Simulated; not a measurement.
Functionals compared on a Au slab with (111) faces (9 atoms a cell, 9 planes), at the in-plane lattice given, in the program (plane waves, PAW). That lattice is shorter than bulk gold's, so the slab is compressed in the plane and its work functions aren't those of unstrained Au(111). The structure was relaxed with PBE; the other rows are single points on it. Cutoff 420 eV (500 eV for r2SCAN).

End structure:

```xyz
9
Lattice="2.8561 0.0000 0.0000 1.4281 2.4735 0.0000 0.0000 0.0000 36.0000" Properties=species:S:1:pos:R:3 pbc="T T T"
Au     1.4281     0.8245     7.3419
Au     2.8561     1.6490     9.9066
Au     0.0000     0.0000    12.4168
Au     1.4281     0.8245    14.9143
Au     2.8561     1.6490    17.4224
Au     0.0000     0.0000    19.9304
Au     1.4281     0.8245    22.4279
Au     2.8561     1.6490    24.9381
Au     0.0000     0.0000    27.5028
```

Set-up: 9 atoms; mesh 12x12x1; 0.1 eV smearing; dipole correction on; all atoms relaxed; held to the start's symmetry, so lower structures may exist; no spin, no spin-orbit, no U. These notes are the PBE run's.

```tsv
functional	work function of the top face (eV)	rough cost of the single point
PBE	5.30	–
r2SCAN	5.33	very roughly 100 core-seconds
```

The program is an electronic-structure code.
